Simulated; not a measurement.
Output of an unnamed-code run (abridged):

```
WARN the atoms were moved onto the symmetric positions of the space group found under crystal.symmetry.tolerance 1.0e-5 (fractional …
WARN basis.ecutwfc = 420 eV, the default
WARN dft: RAYON_NUM_THREADS=1 ignored (pool sized by the plan → 1); use --threads N
Pseudopotentials: kind: paw
Pseudopotential: Mg, paw, valence charge 10
Pseudopotential: Sb, paw, valence charge 15
Crystal: 5 atoms, lattice volume = 130.196 Å³
Basis set: ecut = 420 eV, 2575 PW (Γ), exchange–correlation on 64×64×100 points (8 copies of the dense FFT grid, shifted against one another)
Bands: 36, of which v1, the nominal top of the filled ones, is band 30 counted from 1 (29 counted from 0)
Symmetry: 12 space group operations
Space group: P-3m1 (ITA 164), of the structure as read, at distance tolerance 5.1e-5 Å
k-points: 12 of 75
Initial density: superposition of atomic densities (neutral atoms: chi_scale 0, normalization atom), corrected by the library's trained network
Initial wavefunctions: pseudopotential atomic-orbital guess
Eigensolver: davidson
Functional: x = pbe(κ = 0.804, μ = 0.2195149727645171), c = pbe(β = 0.06672455060314922)
SCF iter   1: F=—  HF=-18742.212762 eV  |F-HF|=—  |Δ(HF+E_count)|=         —  Δρ=1.48e-3  dr2=5.28e-3  ethr=1.77e-3  ⟨swp⟩=8.4  Hψ=1948  notcnv=0
all-band conjugate gradients solve this SCF's bands
preconditioner: auto → Resta (q_TF=auto, 2.398 Å⁻¹)
SCF iter   2: F=—  HF=-18742.210648 eV  |F-HF|=—  |Δ(HF+E_count)|=   2.11e-3  Δρ=1.02e-3  dr2=2.49e-3  ethr=8.80e-6  ⟨swp⟩=2.2  Hψ=811  notcnv=0  defer=14
SCF iter   3: F=—  HF=-18742.210628 eV  |F-HF|=—  |Δ(HF+E_count)|=   2.00e-5  Δρ=4.14e-4  dr2=3.95e-4  ethr=4.15e-6  ⟨swp⟩=2.0  Hψ=650  notcnv=0  defer=14
SCF iter   4: F=—  HF=-18742.210506 eV  |F-HF|=—  |Δ(HF+E_count)|=   1.22e-4  Δρ=1.89e-4  dr2=7.75e-5  ethr=6.58e-7  ⟨swp⟩=2.0  Hψ=610  notcnv=0  defer=14
SCF iter   5: F=—  HF=-18742.210477 eV  |F-HF|=—  |Δ(HF+E_count)|=   2.89e-5  Δρ=8.91e-5  dr2=1.57e-5  ethr=1.29e-7  ⟨swp⟩=2.2  Hψ=652  notcnv=0  defer=14
SCF iter   6: F=—  HF=-18742.210471 eV  |F-HF|=—  |Δ(HF+E_count)|=   5.48e-6  Δρ=2.49e-5  dr2=2.40e-6  ethr=2.61e-8  ⟨swp⟩=2.0  Hψ=633  notcnv=0  defer=14
SCF iter   7: F=—  HF=-18742.210471 eV  |F-HF|=—  |Δ(HF+E_count)|=   4.13e-7  Δρ=8.03e-6  dr2=1.79e-7  ethr=3.99e-9  ⟨swp⟩=2.0  Hψ=505  notcnv=0  defer=14
SCF iter   8: F=-18742.210471 eV  HF=-18742.210471 eV  |F-HF|=2.11e-9  |Δ(HF+E_count)|=   1.46e-8  Δρ=1.02e-6  dr2=2.45e-9  ethr=1.67e-10  ⟨swp⟩=10.2  Hψ=1888  notcnv=0
SCF 1 converged in 8 iterations: F = -18742.210471 eV  dr2 = 2.45e-9
SCF converged after 8 iterations
Free energy (F): -18742.210471 eV
Harris-Foulkes:  -18742.210471 eV  (|F-HF|=2.11e-9)
Internal energy: -18742.210107 eV  (E = F + TS)
E sigma→0 (E₀):  -18742.210289 eV
Entropy (-TS):   -0.000364 eV (-0.073 meV/atom)
Fermi energy:    7.461392 eV
--- Per-component energies (eV) ---
  E_band       = -1425.643420
  E_kinetic    = 643.444518
  E_local      = -8291.195075  (includes V_loc(G=0)·N_el)
  E_nonlocal   = 1013.148855
  E_hartree    = 3297.891111
  E_xc         = -364.126883
  E_vxc        = -305.345890  (∫ρ·V_xc dr)
  E_paw        = -10032.342858  (= ΣΔE_a)
  E_vpaw       = -1081.479094  (= ΣTr[D̂ρ^β])
  E_aug_tail   = -0.000011  (compensation charges beyond the density's cutoff)
  E_ewald      = -5009.029763
  E_smearing   = -0.000364  (= −TS)
  E_closure    = -0.000000  (closes the sum)
  Σ components = -18742.210471   (vs F -18742.210471, Δ=0.00e0)
--- Forces (eV/Å), atoms counted from 1 ---
  atom   1  Mg     0.00000000    -0.00000000     0.00000000
  atom   2  Mg     0.00000000     0.00000000    -0.04263150
  atom   3  Mg     0.00000000    -0.00000000     0.04263150
  atom   4  Sb    -0.00000000    -0.00000000    -0.12584918
  atom   5  Sb     0.00000000     0.00000000     0.12584918
  max |Σ_I F_I| component: 1.85e-17 eV/Å
--- Stress (GPa, compression-positive) ---
        1.241387       0.000000      -0.000000
       -0.000000       1.241387      -0.000000
       -0.000000      -0.000000       0.835234
  P = ⅓ Tr σ = 1.1060 GPa (11.060 kbar)
  The stress holds the Pulay correction. Without it, at fixed plane waves, as pw.x and ABINIT print it: P = 1.0905 GPa
--- Band table (eV; the first three rows and the last of 12) ---
  k-point 0: bands = ["-69.5890", "-68.8802", "-68.8792", "-36.3465", "-36.3397", "-36.3397", "-35.6369", "-35.6369", "-35.6361", "-35.6318", "-35.6318", "-35.6306", "-20.8160", "-20.8160", "-20.8156", "-20.8156", "-20.8120", "-20.8120", "-20.7960", [...]
  k-point 1: bands = ["-69.5890", "-68.8802", "-68.8792", "-36.3465", "-36.3397", "-36.3397", "-35.6369", "-35.6369", "-35.6361", "-35.6318", "-35.6318", "-35.6306", "-20.8162", "-20.8162", "-20.8154", "-20.8154", "-20.8120", "-20.8119", "-20.7960", [...]
  k-point 2: bands = ["-69.5890", "-68.8801", "-68.8793", "-36.3465", "-36.3397", "-36.3397", "-35.6373", "-35.6371", "-35.6365", "-35.6316", "-35.6313", "-35.6304", "-20.8166", "-20.8161", "-20.8156", "-20.8150", "-20.8116", "-20.8115", "-20.7958", [...]
  k-point 11: bands = ["-69.5890", "-68.8798", "-68.8796", "-36.3465", "-36.3398", "-36.3397", "-35.6379", "-35.6376", "-35.6373", "-35.6312", "-35.6303", "-35.6303", "-20.8171", "-20.8161", "-20.8159", "-20.8146", "-20.8107", "-20.8104", [...]
```

The structure:

```
CELL_PARAMETERS angstrom
      2.28000    -3.94908     0.00000
      2.28000     3.94908     0.00000
      0.00000     0.00000     7.23000
ATOMIC_POSITIONS crystal
  Mg 0.00000 0.00000 0.00000
  Mg 0.33333 0.66667 0.63400
  Mg 0.66667 0.33333 0.36600
  Sb 0.33333 0.66667 0.22800
  Sb 0.66667 0.33333 0.77200
```

**Question.** Reconstruct the input of this run.

**Answer.** Other spellings and defaults could give the same log, and not every line can be read from it. The input that was run (DFT, PBE, plane waves, default PAW files):

Unnamed-code input:
```yaml
crystal:
  lattice:
    - [2.280000, -3.949076, 0.000000]
    - [2.280000, 3.949076, 0.000000]
    - [0.000000, 0.000000, 7.230000]
  atoms:
    - { symbol: Mg, position: [0.000000, 0.000000, 0.000000] }
    - { symbol: Mg, position: [0.333333, 0.666667, 0.634000] }
    - { symbol: Mg, position: [0.666667, 0.333333, 0.366000] }
    - { symbol: Sb, position: [0.333333, 0.666667, 0.228000] }
    - { symbol: Sb, position: [0.666667, 0.333333, 0.772000] }
kpoints:
  mp_grid: { grid: [5, 5, 3] }
hamiltonian:
  xc: pbe
  pseudopotentials: { kind: paw }
scf:
  occupations: { method: fermi_dirac, width: 0.02 }
output:
  forces: true
  eigenvalues: true
  stress: true
```

The starting cell has typed, rounded lattice constants, without a prior relaxation at this level. Spin-orbit coupling is off. The unnamed code's pressure includes its estimate of the finite-basis (Pulay) stress.

The unnamed code is a quantum-chemistry and plane-wave program.
